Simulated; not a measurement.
Take TiN in the rock salt structure (space group Fm-3m, No. 225; a = 4.2476 Å; relaxed with 0.1 eV smearing) as the base. Axes: x, y, z lie along the cube axes.

Method: PBE, scalar-relativistic without spin-orbit coupling.

A first run, uniaxial strain ε_zz = +2.01 %, gives secant values C11 ≈ 510 GPa and C12 ≈ 120 GPa from its stress. A second run applies isotropic strain +1.28 %.

Task: What does linear elasticity predict for the bulk modulus −ΔP/(ΔV/V₀) in the second run, and what does the run give?

Result: Linear elasticity: (C11 + 2 C12)/3 = 250 GPa. The run gives 250 GPa; any difference comes from nonlinear terms at these strains and numerical noise.

Stability against distortions was not tested. All final runs are without spin polarisation.
